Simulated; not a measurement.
Consider this model of amorphous Si24O53P2. The frame is taken from the quench, at a set temperature of 300 K (mean kinetic temperature of the stretch 318 K), run with the CHGNet potential and a short-range wall. O atoms were pushed apart under 1.9 Å during the dynamics, to hinder bonds among them. The volume is set by the preparation, not predicted. It is a model cell: composition and starting density were chosen by hand, and all elements were melted together. The stretch lasted under a few ps.

```yaml
crystal:
  lattice:
    - [10.59258, 0.00000, 0.00000]
    - [0.00000, 10.59258, 0.00000]
    - [0.00000, 0.00000, 10.59258]
  atoms:
    - { symbol: Si, position: [0.60858, 0.92817, 0.82000] }
    - { symbol: Si, position: [0.11209, 0.18168, 0.48727] }
    - { symbol: Si, position: [0.57633, 0.55880, 0.41851] }
    - { symbol: Si, position: [0.86219, 0.84942, 0.69805] }
    - { symbol: Si, position: [0.86048, 0.21680, 0.86440] }
    - { symbol: Si, position: [0.73168, 0.02667, 0.04506] }
    - { symbol: Si, position: [0.18114, 0.49087, 0.90718] }
    - { symbol: Si, position: [0.90030, 0.81842, 0.16396] }
    - { symbol: Si, position: [0.10875, 0.92540, 0.33696] }
    - { symbol: Si, position: [0.66095, 0.67061, 0.68314] }
    - { symbol: Si, position: [0.81887, 0.57231, 0.26543] }
    - { symbol: Si, position: [0.00385, 0.45785, 0.41612] }
    - { symbol: Si, position: [0.31883, 0.00391, 0.76345] }
    - { symbol: Si, position: [0.37709, 0.10301, 0.50606] }
    - { symbol: Si, position: [0.39986, 0.44720, 0.10091] }
    - { symbol: Si, position: [0.15383, 0.76883, 0.76698] }
    - { symbol: Si, position: [0.57994, 0.26446, 0.47887] }
    - { symbol: Si, position: [0.13930, 0.23796, 0.77577] }
    - { symbol: Si, position: [0.93225, 0.58396, 0.01672] }
    - { symbol: Si, position: [0.15207, 0.66422, 0.50607] }
    - { symbol: Si, position: [0.41691, 0.68494, 0.21446] }
    - { symbol: Si, position: [0.22858, 0.53086, 0.29253] }
    - { symbol: Si, position: [0.54029, 0.20108, 0.17896] }
    - { symbol: Si, position: [0.39523, 0.97525, 0.26221] }
    - { symbol: O, position: [0.22602, 0.89268, 0.81734] }
    - { symbol: O, position: [0.24918, 0.55853, 0.44657] }
    - { symbol: O, position: [0.09154, 0.18402, 0.63766] }
    - { symbol: O, position: [0.47347, 0.21028, 0.56502] }
    - { symbol: O, position: [0.05957, 0.49609, 0.00762] }
    - { symbol: O, position: [0.44790, 0.61737, 0.35363] }
    - { symbol: O, position: [0.00731, 0.82009, 0.74121] }
    - { symbol: O, position: [0.87263, 0.42055, 0.68275] }
    - { symbol: O, position: [0.43466, 0.08245, 0.15852] }
    - { symbol: O, position: [0.67368, 0.58079, 0.30720] }
    - { symbol: O, position: [0.67541, 0.53050, 0.75791] }
    - { symbol: O, position: [0.44586, 0.83813, 0.20822] }
    - { symbol: O, position: [0.50613, 0.33058, 0.09873] }
    - { symbol: O, position: [0.59818, 0.41446, 0.47734] }
    - { symbol: O, position: [0.67372, 0.13440, 0.13649] }
    - { symbol: O, position: [0.95924, 0.73493, 0.04471] }
    - { symbol: O, position: [0.12868, 0.79129, 0.41756] }
    - { symbol: O, position: [0.58742, 0.77311, 0.77600] }
    - { symbol: O, position: [0.16828, 0.64135, 0.85847] }
    - { symbol: O, position: [0.33277, 0.42360, 0.23734] }
    - { symbol: O, position: [0.04160, 0.31178, 0.43541] }
    - { symbol: O, position: [0.46114, 0.02010, 0.40193] }
    - { symbol: O, position: [0.02585, 0.57029, 0.51945] }
    - { symbol: O, position: [0.86557, 0.56940, 0.87491] }
    - { symbol: O, position: [0.24805, 0.96102, 0.28703] }
    - { symbol: O, position: [0.78399, 0.90964, 0.12223] }
    - { symbol: O, position: [0.00528, 0.91314, 0.22163] }
    - { symbol: O, position: [0.78335, 0.35458, 0.89359] }
    - { symbol: O, position: [0.01373, 0.21573, 0.86229] }
    - { symbol: O, position: [0.26758, 0.19327, 0.44584] }
    - { symbol: O, position: [0.30896, 0.44816, 0.97523] }
    - { symbol: O, position: [0.59361, 0.64191, 0.54899] }
    - { symbol: O, position: [0.47264, 0.59284, 0.10983] }
    - { symbol: O, position: [0.26236, 0.14493, 0.81151] }
    - { symbol: O, position: [0.45443, 0.96932, 0.81130] }
    - { symbol: O, position: [0.85090, 0.98544, 0.60116] }
    - { symbol: O, position: [0.80796, 0.18354, 0.72899] }
    - { symbol: O, position: [0.83397, 0.52084, 0.11748] }
    - { symbol: O, position: [0.21426, 0.71195, 0.63852] }
    - { symbol: O, position: [0.06842, 0.04338, 0.42969] }
    - { symbol: O, position: [0.71601, 0.18700, 0.52295] }
    - { symbol: O, position: [0.17340, 0.38773, 0.79212] }
    - { symbol: O, position: [0.83704, 0.10635, 0.96639] }
    - { symbol: O, position: [0.80092, 0.72920, 0.63236] }
    - { symbol: O, position: [0.62134, 0.97230, 0.96371] }
    - { symbol: O, position: [0.86258, 0.46541, 0.36510] }
    - { symbol: O, position: [0.63444, 0.02320, 0.67978] }
    - { symbol: O, position: [0.55873, 0.23987, 0.32462] }
    - { symbol: O, position: [0.32504, 0.00736, 0.61216] }
    - { symbol: O, position: [0.86238, 0.71692, 0.26848] }
    - { symbol: O, position: [0.77752, 0.90521, 0.81067] }
    - { symbol: O, position: [0.25717, 0.66202, 0.21750] }
    - { symbol: O, position: [0.07658, 0.49855, 0.28275] }
    - { symbol: P, position: [0.80329, 0.46504, 0.79184] }
    - { symbol: P, position: [0.75089, 0.09248, 0.63426] }
```

The numbers are results of PBE, scalar-relativistic without spin-orbit coupling (plane waves to 420 eV, PAW), not measurements. Sampling: the zone centre alone; Fermi-Dirac width 0.02 eV; no spin polarisation.

Problem. What static pressure (without the ions' kinetic part) does the frame have on this sampling and cutoff?

Solution. 0.29 GPa

Problem. List the forces that the calculation returns.

Solution. 
```tsv
atom	Fx	Fy	Fz
Si1	0.03	-1.61	-2.56
Si2	0.99	0.52	-1.21
Si3	-0.41	0.20	1.84
Si4	0.75	1.97	1.18
Si5	1.33	0.31	2.43
Si6	0.51	1.67	0.54
Si7	-1.86	2.04	-0.53
Si8	0.53	0.92	-1.16
Si9	-0.03	-0.69	0.68
Si10	-0.27	1.01	-0.26
Si11	-1.27	-1.41	-0.79
Si12	0.60	-0.29	-0.29
Si13	-0.52	0.68	1.52
Si14	0.54	-0.28	-0.49
Si15	1.90	0.01	-0.30
Si16	-0.73	-0.95	0.50
Si17	2.34	0.46	-3.32
Si18	0.32	-1.26	0.02
Si19	0.43	-0.51	-0.75
Si20	0.03	0.05	0.06
Si21	-1.39	1.28	2.01
Si22	0.23	-0.27	0.78
Si23	0.19	-1.04	-0.31
Si24	1.46	0.09	0.34
O25	-0.13	-0.10	-0.08
O26	-0.37	-0.13	-0.66
O27	0.34	0.41	0.34
O28	-1.16	-0.68	1.10
O29	0.54	-0.51	-0.23
O30	1.19	0.46	-0.12
O31	0.05	-0.24	-0.34
O32	1.07	-0.41	-1.29
O33	0.12	1.06	0.57
O34	-0.22	0.32	-0.86
O35	-0.86	0.51	-0.10
O36	0.20	-1.03	0.18
O37	-0.69	0.22	-0.41
O38	-0.57	0.86	0.22
O39	-0.64	0.89	0.55
O40	-0.48	-0.39	0.11
O41	-0.70	0.15	0.07
O42	0.27	-0.72	-0.74
O43	0.34	0.01	-0.01
O44	-2.00	0.43	0.25
O45	0.49	-1.44	0.63
O46	-1.39	-0.46	-0.59
O47	0.25	0.66	0.29
O48	0.69	1.19	0.69
O49	-0.84	0.13	-0.57
O50	1.19	-1.39	0.95
O51	1.14	0.13	0.90
O52	0.15	-0.97	-0.05
O53	0.02	0.49	0.20
O54	-1.73	-0.32	0.41
O55	1.22	0.04	1.39
O56	-0.35	0.06	-0.16
O57	-0.12	-1.87	-1.62
O58	-0.63	0.13	-0.13
O59	0.99	0.00	0.66
O60	0.08	0.55	-0.64
O61	-0.42	-0.40	-1.01
O62	0.25	0.67	0.84
O63	-0.37	0.05	-1.11
O64	-0.42	0.59	0.04
O65	-0.04	-0.82	0.18
O66	-0.18	-0.08	-0.25
O67	-0.14	0.43	-0.12
O68	-1.11	-1.13	0.10
O69	-1.52	-0.14	-0.30
O70	-0.54	0.01	0.18
O71	-1.27	0.50	0.40
O72	0.04	0.04	1.29
O73	-0.48	0.05	-1.28
O74	0.32	0.23	1.11
O75	0.08	-0.48	0.78
O76	1.09	0.43	-0.86
O77	1.44	0.09	-0.25
P78	-0.07	0.27	1.08
P79	0.18	-1.23	-1.70
```
(forces in eV/Å)
